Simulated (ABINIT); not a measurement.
## A self-consistent single point of Tc3Sn (Fm-3m, 4 atoms in the cell) with ABINIT

Method of the run: LDA (PW92), norm-conserving pseudopotentials (PseudoDojo nc-sr-04 LDA standard) (plane waves; ABINIT 10.0.3).

The input file:

```
# Tc3Sn, PseudoDojo nc-sr-04 LDA standard
pp_dirpath "./"
pseudos "Tc.upf, Sn.upf"
acell 4.5359570652 4.5359570652 4.5359570652 Angstrom
rprim
        -0.0000000000    0.7071067812    0.7071067812
         0.7071067812   -0.0000000000    0.7071067812
         0.7071067812    0.7071067812   -0.0000000000
natom 4
ntypat 2
znucl 43 50
typat 1 1 1 2
xred
         0.2500000000    0.2500000000    0.2500000000
         0.7500000000    0.7500000000    0.7500000000
         0.5000000000    0.5000000000    0.5000000000
         0.0000000000    0.0000000000    0.0000000000
ecut 1197 eV
occopt 7
tsmear 0.00183747
nband 39
kptopt 1
ngkpt 9 9 9
nshiftk 1
shiftk 0 0 0
nstep 100
tolvrs 1.0e-10
prtwf 0
prtden 0
```

Output (repeated stretches shortened):

```
 Symmetries : space group Fm -3 m (#225); Bravais cF (face-center cubic)

 -outvars: echo values of preprocessed input variables --------
            acell      8.5717166038E+00  8.5717166038E+00  8.5717166038E+00 Bohr
             ecut      4.39889425E+01 Hartree
              ixc       -1012
         kptrlatt        9    0    0      0    9    0      0    0    9
          kptrlen      7.71454494E+01
            natom           4
            nband          39
            ngfft          54      54      54
             nkpt          35
            nstep         100
             nsym          48
           ntypat           2
           occopt           7
            rprim     -0.0000000000E+00  7.0710678120E-01  7.0710678120E-01
                       7.0710678120E-01 -0.0000000000E+00  7.0710678120E-01
                       7.0710678120E-01  7.0710678120E-01 -0.0000000000E+00
          spgroup         225
           tolvrs      1.00000000E-10
           tsmear      1.83747000E-03 Hartree
            typat      1  1  1  2
             xred      2.5000000000E-01  2.5000000000E-01  2.5000000000E-01
                       7.5000000000E-01  7.5000000000E-01  7.5000000000E-01
                       5.0000000000E-01  5.0000000000E-01  5.0000000000E-01
                       0.0000000000E+00  0.0000000000E+00  0.0000000000E+00
            znucl       43.00000   50.00000

== DATASET  1 ==================================================================

 Real(R)+Recip(G) space primitive vectors, cartesian coordinates (Bohr,Bohr^-1):
 R(1)=  0.0000000  6.0611189  6.0611189  G(1)= -0.0824930  0.0824930  0.0824930
 R(2)=  6.0611189  0.0000000  6.0611189  G(2)=  0.0824930 -0.0824930  0.0824930
 R(3)=  6.0611189  6.0611189  0.0000000  G(3)=  0.0824930  0.0824930 -0.0824930
 Unit cell volume ucvol=  4.4533663E+02 bohr^3
 Angles (23,13,12)=  6.00000000E+01  6.00000000E+01  6.00000000E+01 degrees

 getcut: wavevector=  0.0000  0.0000  0.0000  ngfft=  54  54  54
         ecut(hartree)=     43.989   => boxcut(ratio)=   2.11076

12 -1012 2 -1 1456                            pspcod,pspxc,lmax,lloc,mmax
     nproj     2     2     2

12 -1012 2 -1 1608                            pspcod,pspxc,lmax,lloc,mmax
     nproj     2     2     2

   4.70066508E+03                                ecore*ucvol(ha*bohr**3)

_setup2: Arith. and geom. avg. npw (full set) are    6205.996    6205.986

--- !BeginCycle
solver: {iscf: 7, nstep: 100, nline: 4, wfoptalg: 0, }
tolerances: {tolvrs: 1.00E-10, }
...

     iter   Etot(hartree)      deltaE(h)  residm     vres2
 ETOT  1  -332.95576250913    -3.330E+02 1.975E-01 3.871E+02
 ETOT  2  -332.02464625477     9.311E-01 2.277E-02 1.129E+04
 ETOT  3  -333.28260917029    -1.258E+00 1.078E-02 1.578E+02
 ETOT  4  -333.30046969777    -1.786E-02 3.084E-03 1.498E+01
 ETOT  5  -333.30246147056    -1.992E-03 2.802E-03 9.823E-02
 ETOT  6  -333.30247540789    -1.394E-05 1.535E-03 4.257E-03
 ETOT  7  -333.30247589207    -4.842E-07 1.671E-03 9.375E-05
 ETOT  8  -333.30247590318    -1.111E-08 7.669E-04 7.219E-06
 ETOT  9  -333.30247590408    -9.076E-10 6.694E-04 5.545E-09
 ETOT 10  -333.30247590409    -3.126E-12 5.264E-04 2.153E-10
 ETOT 11  -333.30247590408     8.129E-12 3.861E-04 1.402E-12

 At SCF step   11       vres2   =  1.40E-12 < tolvrs=  1.00E-10 =>converged.

 Cartesian components of stress tensor (hartree/bohr^3)
  sigma(1 1)=  6.75763953E-04  sigma(3 2)=  0.00000000E+00
  sigma(2 2)=  6.75763953E-04  sigma(3 1)=  0.00000000E+00
  sigma(3 3)=  6.75763953E-04  sigma(2 1)=  0.00000000E+00

 ----iterations are completed or convergence reached----

 reduced coordinates (array xred) for    4 atoms
       0.250000000000      0.250000000000      0.250000000000
       0.750000000000      0.750000000000      0.750000000000
       0.500000000000      0.500000000000      0.500000000000
       0.000000000000      0.000000000000      0.000000000000
 cartesian forces (eV/Angstrom) at end:
    1     -0.00000000000000    -0.00000000000000     0.00000000000000
    2      0.00000000000000    -0.00000000000000    -0.00000000000000
    3     -0.00000000000000     0.00000000000000    -0.00000000000000
    4     -0.00000000000000     0.00000000000000    -0.00000000000000
 frms,max,avg= 2.0140421E-29 4.8242742E-29   0.000E+00  0.000E+00  0.000E+00 e/A
 length scales=  8.571716603756  8.571716603756  8.571716603756 bohr
              =  4.535957065200  4.535957065200  4.535957065200 angstroms
 Fermi (or HOMO) energy (hartree) =   0.52753   Average Vxc (hartree)=  -0.49963
 Eigenvalues (hartree) for nkpt=  35  k points:
 kpt#   1, nband= 39, wtk=  0.00137, kpt=  0.0000  0.0000  0.0000 (reduced coord)
  -1.93755   -1.91366   -1.91300   -0.91337   -0.91337   -0.91337   -0.89179   -0.89179
  -0.89179   -0.88515   -0.88515   -0.88515   -0.25022   -0.25022   -0.25022   -0.24883
  -0.24883    0.15411    0.37595    0.37595    0.37595    0.37662    0.37662    0.43852
   0.43852    0.43852    0.55288    0.55288    0.55341    0.55341    0.55341    0.57738
   0.57738    0.59326    0.70357    0.70357    0.70357    0.79934    0.79935
      occupation numbers for kpt#   1
   2.00000    2.00000    2.00000    2.00000    2.00000    2.00000    2.00000    2.00000
   2.00000    2.00000    2.00000    2.00000    2.00000    2.00000    2.00000    2.00000
   2.00000    2.00000    2.00000    2.00000    2.00000    2.00000    2.00000    2.00000
   2.00000    2.00000    0.00000    0.00000    0.00000    0.00000    0.00000    0.00000
   0.00000    0.00000    0.00000    0.00000    0.00000    0.00000    0.00000
 prteigrs : prtvol=0 or 1, do not print more k-points.

--- !EnergyTerms
comment             : Components of total free energy in Hartree
kinetic             :  1.28104919589640E+02
hartree             :  4.99331956409998E+01
xc                  : -6.22981699390107E+01
Ewald energy        : -2.61372987811451E+02
psp_core            :  1.05553076192194E+01
local_psp           : -2.06646432617629E+02
non_local_psp       :  8.42197594848894E+00
internal            : -3.33302191569743E+02
'-kT*entropy'       : -2.84334335982259E-04
total_energy        : -3.33302475904079E+02
total_energy_eV     : -9.06962161331429E+03
band_energy         : -1.97856508784281E+01
...

-Cartesian components of stress tensor (GPa)         [Pressure= -1.9882E+01 GPa]
- sigma(1 1)=  1.98816586E+01  sigma(3 2)=  0.00000000E+00
- sigma(2 2)=  1.98816586E+01  sigma(3 1)=  0.00000000E+00
- sigma(3 3)=  1.98816586E+01  sigma(2 1)=  0.00000000E+00

 Calculation completed.
```

The run converged in 11 iterations.

The starting cell comes from a database of computed structures (which also holds hypothetical and non-ambient phases and stackings), without a prior relaxation at this level. Its lattice was rescaled by a random factor within 2.5 % of one. Spin polarisation is off. With a pressure of about -20 GPa the cell is away from its equilibrium volume at this level.

Cost on one core of a shared machine: roughly 5 min.
